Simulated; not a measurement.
Start of a relaxation of W 3C with intrinsic stacking, 8 layers (in a parent form that need not be the stable one):

```
CELL_PARAMETERS angstrom
      2.85507     0.00000     0.00000
     -1.42754     2.47256     0.00000
      0.00000     0.00000    18.64925
ATOMIC_POSITIONS crystal
  W  0.00000 0.00000 0.00000
  W  0.33333 0.66667 0.12500
  W  0.66667 0.33333 0.25000
  W  0.00000 0.00000 0.37500
  W  0.33333 0.66667 0.50000
  W  0.66667 0.33333 0.62500
  W  0.00000 0.00000 0.75000
  W  0.33333 0.66667 0.87500
```

Method: PBE (plane waves to 420 eV, PAW). No spin–orbit coupling. Its k-point mesh 27×27×6, Fermi–Dirac width 0.1 eV.

Held fixed: cell quantities a, b, gamma; free forces relaxed under 0.01 eV/Å.

Problem. What does it relax into, and how much energy is released?

Solution. The energy falls by 0.030 eV, and the end has space group P-3m1, which the start had and the run cannot lower.

```
CELL_PARAMETERS angstrom
      2.85507     0.00000     0.00000
     -1.42754     2.47256     0.00000
      0.00000     0.00000    18.82046
ATOMIC_POSITIONS crystal
  W  0.00000 0.00000 0.00151
  W  0.33333 0.66667 0.12774
  W  0.66667 0.33333 0.25209
  W  0.00000 0.00000 0.37570
  W  0.33333 0.66667 0.49930
  W  0.66667 0.33333 0.62291
  W  0.00000 0.00000 0.74726
  W  0.33333 0.66667 0.87349
```
